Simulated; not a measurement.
**Point defects in AlAs**

The reference is a 16-atom supercell of AlAs in the zinc blende structure (space group F-43m, No. 216; a = 5.728 Å) at its relaxed geometry.

One neutral defect a cell, atoms relaxed at fixed cell.

The values are results of an electronic-structure code, PBE, PAW, cutoff 420 eV, no spin-orbit coupling, not measurements.

```tsv
case	pressure	largest displacement of a host atom from its site in the perfect cell
perfect supercell	0.0 GPa	–
Sb on a As site	2.3 GPa	0.10 Å
P on a Al site, symmetric start	0.3 GPa	0.03 Å
P on a As site, symmetric start	-1.0 GPa	0.05 Å
```

The magnetic state is the one reached from the starting moments; the real material's order can differ, and small cells can't hold many antiferromagnetic ones. In so small a cell the defect repeats every few ångströms: this is an ordered compound, not a dilute defect. The mesh was chosen for an insulator and is coarse for the gapless case. Defects with a symmetric start kept the site's symmetry and may sit on a saddle; the others started slightly shaken. Starting moments died away, wholly or in part, for Sb on a As site, P on a Al site and P on a As site; another magnetic solution may exist.
